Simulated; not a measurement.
**Response to strain in SnO**

Base system: SnO in the litharge type structure (space group P4/nmm, No. 129; layered, stacked along the Cartesian z axis).

```xyz
4
Lattice="3.8362 0.0000 0.0000 0.0000 3.8362 0.0000 0.0000 0.0000 4.7574" Properties=species:S:1:pos:R:3 pbc="T T T"
Sn     1.9181     0.0000     1.1581
Sn     0.0000     1.9181     3.5993
O      0.0000     0.0000     0.0000
O      1.9181     1.9181     0.0000
```

Cartesian axes are those of the cell as printed.

Strains are applied to the cell and any free atomic positions relax; under biaxial strain the out-of-plane vector relaxes too.

Computed with PBE-D3(BJ)/PAW, no spin-orbit coupling, earlier PAW set.

### Question
Only one of these has a band gap. Which?
A. tensor shear ε_yz = −0.62 %
B. biaxial strain −0.59 %, plane normal [001], relaxed out of plane
C. isotropic strain +1.18 %

### Answer
C, isotropic strain +1.18 %. Computed: biaxial strain −0.59 %, plane normal [001], relaxed out of plane: zero; isotropic strain +1.18 %: 0.27 eV; tensor shear ε_yz = −0.62 %: zero

No phonon test of stability was made. All final runs are without spin polarisation. A zero or small gap of SnO can be the functional's error rather than a property of the material.
